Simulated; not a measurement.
# How far to go with the k-point mesh at a smearing width of 0.02 eV: Tl (P-3m1, 2 atoms in the cell)

```
CELL_PARAMETERS angstrom
      1.72481    -2.98746     0.00000
      1.72481     2.98746     0.00000
      0.00000     0.00000     5.50344
ATOMIC_POSITIONS crystal
  Tl 0.33333 0.66667 0.25909
  Tl 0.66667 0.33333 0.75000
```

Method: PBE (plane waves, PAW).

Base settings: basis.ecutwfc = 420 eV; kpoints.mp_grid.grid = 11 11 6; hamiltonian.xc = pbe; hamiltonian.pseudopotentials = {kind: paw} (the program's default PAW files); scf.occupations.method = gaussian; scf.occupations.width = 0.1 eV.

In this ladder: scf.occupations.width = 0.02 eV.

Only quantities that move along the ladder and can be compared are tabulated.

The count of work is k-points × plane waves × bands × iterations; it is no time. 

The starting cell has typed, rounded lattice constants, without a prior relaxation at this level. Its lattice was rescaled by up to half a per cent. One atom was moved a little off its site on purpose. In the base run, with a pressure of about 4 GPa the cell is away from its equilibrium volume at this level. The program's pressure includes its estimate of the finite-basis (Pulay) stress.

```csv
kpoints.mp_grid.grid,free energy less the last step's (meV/atom),pressure (GPa),largest difference of a force vector from the last step's (eV/Å),count of work / last
4 4 2,56.95,5.49,0.025,0.0089
5 5 3,12.62,3.66,0.054,0.013
6 6 3,22.55,3.38,0.051,0.019
7 7 4,34.41,3.70,0.209,0.031
8 8 5,16.55,3.88,0.007,0.045
10 10 6,-4.14,3.42,0.009,0.080
12 12 7,2.54,3.53,0.014,0.12
15 15 8,1.18,3.58,0.002,0.21
21 21 12,-0.21,3.58,0.007,0.58
26 26 14,0.00,3.59,0.000,1.0
```

Coarsest kpoints.mp_grid.grid that holds the pressure within 0.05 GPa of the last step, with all finer ones: 15 15 8, at 0.21 of the last step's count of work; the step before is off by 0.06 GPa.

Coarsest kpoints.mp_grid.grid that holds the free energy within 5 meV/atom of the last step, with all finer ones: 10 10 6, at 0.080 of the last step's count of work; the step before is off by 17 meV/atom.

Coarsest kpoints.mp_grid.grid that holds the forces within 0.02 eV/Å of the last step, with all finer ones: 8 8 5, at 0.045 of the last step's count of work; the step before is off by 0.21 eV/Å.

Keys are those of the program.
